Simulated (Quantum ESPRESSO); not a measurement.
Input and output of a self-consistent single point for WSi2 (I4/mmm, 3 atoms in the cell) (Quantum ESPRESSO)

Method: PBE, GBRV 1.5 ultrasoft (PBE) pseudopotentials (plane waves; Quantum ESPRESSO 7.5).

Input as run:

```fortran
&control
 calculation = 'scf'
 prefix = 'run'
 outdir = './work'
 pseudo_dir = './'
 tprnfor = .true.
 tstress = .true.
/
&system
 ibrav = 0
 nat = 3
 ntyp = 2
 ecutwfc = 40
 ecutrho = 320
 occupations = 'smearing'
 smearing = 'fermi-dirac'
 degauss = 0.0073499
/
&electrons
 conv_thr = 1.0e-11
 mixing_beta = 0.3
/
ATOMIC_SPECIES
Si    28.0850  si_pbe_v1.uspp.F.UPF
W    183.8400  w_pbe_v1.2.uspp.F.UPF
ATOMIC_POSITIONS crystal
Si    0.6650000000    0.6650000000    0.0000000000
Si    0.3350000000    0.3350000000    0.0000000000
W     0.0000000000    0.0000000000    0.0000000000
K_POINTS automatic
12 12 12  0 0 0
CELL_PARAMETERS angstrom
  -1.6050000000     1.6050000000     3.9150000000
   1.6050000000    -1.6050000000     3.9150000000
   1.6050000000     1.6050000000    -3.9150000000
```

Output, abridged:

```
     Message from routine setup:
     using ibrav=0 with symmetry is DISCOURAGED, use correct ibrav instead
     G-vector sticks info
     --------------------
     sticks:   dense  smooth     PW     G-vecs:    dense   smooth      PW
     Sum        1623     805    313                26355     9301    2243

     bravais-lattice index     =            0
     lattice parameter (alat)  =       8.5518  a.u.
     unit-cell volume          =     272.2315 (a.u.)^3
     number of atoms/cell      =            3
     number of atomic types    =            2
     number of electrons       =        22.00
     number of Kohn-Sham states=           15
     kinetic-energy cutoff     =      40.0000  Ry
     charge density cutoff     =     320.0000  Ry
     scf convergence threshold =      1.0E-11
     mixing beta               =       0.3000
     number of iterations used =            8  plain     mixing
     Exchange-correlation= SLA  PW   PBE  PBE
                           (   1   4   3   4   0   0   0)

     crystal axes: (cart. coord. in units of alat)
               a(1) = (  -0.354665   0.354665   0.865116 )
               a(2) = (   0.354665  -0.354665   0.865116 )
               a(3) = (   0.354665   0.354665  -0.865116 )

     reciprocal axes: (cart. coord. in units 2 pi/alat)
               b(1) = (  0.000000  1.409783  0.577957 )
               b(2) = (  1.409783  0.000000  0.577957 )
               b(3) = (  1.409783  1.409783  0.000000 )

     ./si_pbe_v1.uspp.F.UPF
     Pseudo is Ultrasoft + core correction, Zval =  4.0
     Using radial grid of  899 points,  6 beta functions with:
     Q(r) pseudized with  8 coefficients,  rinner =    0.900   0.900   0.900
                                                       0.900   0.900

     ./w_pbe_v1.2.uspp.F.UPF
     Pseudo is Ultrasoft + core correction, Zval = 14.0
     Using radial grid of  923 points,  8 beta functions with:
     Q(r) pseudized with  6 coefficients,  rinner =    1.350   1.350   1.350
                                                       1.350   1.350   1.350
                                                       1.350

     atomic species   valence    mass     pseudopotential
     Si                4.00    28.08500     Si( 1.00)
     W                14.00   183.84000     W ( 1.00)

     16 Sym. Ops., with inversion, found

   Cartesian axes

     site n.     atom                  positions (alat units)
         1        Si     tau(   1) = (   0.0000000   0.0000000   1.1506046  )
         2        Si     tau(   2) = (   0.0000000   0.0000000   0.5796279  )
         3        W      tau(   3) = (   0.0000000   0.0000000   0.0000000  )

     number of k points=   163  Fermi-Dirac smearing, width (Ry)=  0.0073

     Number of k-points >= 100: set verbosity='high' to print them.

     Dense  grid:    26355 G-vectors     FFT dimensions: (  50,  50,  50)

     Smooth grid:     9301 G-vectors     FFT dimensions: (  36,  36,  36)

     Initial potential from superposition of free atoms

     starting charge      21.8983, renormalised to      22.0000

     negative rho (up, down):  6.210E-02 0.000E+00

     Self-consistent Calculation

     iteration #  1     ecut=    40.00 Ry     beta= 0.30
     Davidson diagonalization with overlap
     ethr =  1.00E-02,  avg # of iterations =  3.3

     Threshold (ethr) on eigenvalues was too large:
     Diagonalizing with lowered threshold

     Davidson diagonalization with overlap
     ethr =  1.90E-04,  avg # of iterations =  3.1

     negative rho (up, down):  6.296E-02 0.000E+00

     total energy              =    -178.40668814 Ry
     estimated scf accuracy    <       0.04648524 Ry

     iteration #  2     ecut=    40.00 Ry     beta= 0.30
     Davidson diagonalization with overlap
     ethr =  2.11E-04,  avg # of iterations =  1.0

     negative rho (up, down):  6.466E-02 0.000E+00

     total energy              =    -178.40385844 Ry
     estimated scf accuracy    <       0.01598431 Ry

     iteration #  3     ecut=    40.00 Ry     beta= 0.30
     Davidson diagonalization with overlap
     ethr =  7.27E-05,  avg # of iterations =  1.4

     negative rho (up, down):  6.582E-02 0.000E+00

     total energy              =    -178.40433713 Ry
     estimated scf accuracy    <       0.00214732 Ry

   [... 6 blocks of this kind left out ...]

     iteration # 10     ecut=    40.00 Ry     beta= 0.30
     Davidson diagonalization with overlap
     ethr =  1.38E-12,  avg # of iterations =  3.7

     negative rho (up, down):  6.600E-02 0.000E+00

     total energy              =    -178.40453182 Ry
     estimated scf accuracy    <          3.6E-10 Ry

     iteration # 11     ecut=    40.00 Ry     beta= 0.30
     Davidson diagonalization with overlap
     ethr =  1.38E-12,  avg # of iterations =  2.0

     negative rho (up, down):  6.600E-02 0.000E+00

     End of self-consistent calculation

     Number of k-points >= 100: set verbosity='high' to print the bands.

     the Fermi energy is    16.7973 ev

!    total energy              =    -178.40453182 Ry
     estimated scf accuracy    <          8.9E-12 Ry
     smearing contrib. (-TS)   =      -0.00076690 Ry
     internal energy E=F+TS    =    -178.40376492 Ry

     The total energy is F=E-TS. E is the sum of the following terms:
     one-electron contribution =     -29.88832878 Ry
     hartree contribution      =      27.08713805 Ry
     xc contribution           =     -50.24705108 Ry
     ewald contribution        =    -125.35552311 Ry

     convergence has been achieved in  11 iterations

     negative rho (up, down):  6.600E-02 0.000E+00

     Forces acting on atoms (cartesian axes, Ry/au):

     atom    1 type  1   force =    -0.00000000    0.00000000    0.00508794
     atom    2 type  1   force =     0.00000000   -0.00000000   -0.00508794
     atom    3 type  2   force =     0.00000000    0.00000000    0.00000000

     Total force =     0.007195     Total SCF correction =     0.000001

     negative rho (up, down):  6.600E-02 0.000E+00
          total   stress  (Ry/bohr**3)                   (kbar)     P=       25.03
   0.00016778  -0.00000000  -0.00000000           24.68       -0.00       -0.00
  -0.00000000   0.00016778  -0.00000000           -0.00       24.68       -0.00
  -0.00000000  -0.00000000   0.00017480           -0.00       -0.00       25.71

   JOB DONE.
```

The run converged in 11 iterations.

The starting cell has typed, rounded lattice constants, without a prior relaxation at this level. Spin polarisation is off.

Cost on one core of a shared machine: roughly 50 s.
